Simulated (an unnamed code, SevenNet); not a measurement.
For AlB2-type NbAu2, the machine-learned potential SevenNet-l3i5 (trained on PBE and PBE+U data) gives:

lattice parameter a: 4.701 Å
c axis length: 2.780 Å

Q: What does r²SCAN (PAW; the unnamed code) give for the same quantities?

A: 
- lattice constant a: 4.661 Å (decreases by 0.9 %)
- lattice parameter c: 2.744 Å (shrinks by 1.3 %)

Changes are worked out from the printed values.

Unless a cell is named, each level is at its own relaxed cell (SevenNet-l3i5 17.74, r²SCAN 17.21 Å³/atom).

Levels without +SOC leave out spin–orbit coupling, which shifts energies and cells of such heavy elements.

The unnamed code's density-functional and Hartree–Fock values are scalar-relativistic unless marked +SOC, with PAW data made under PBE.
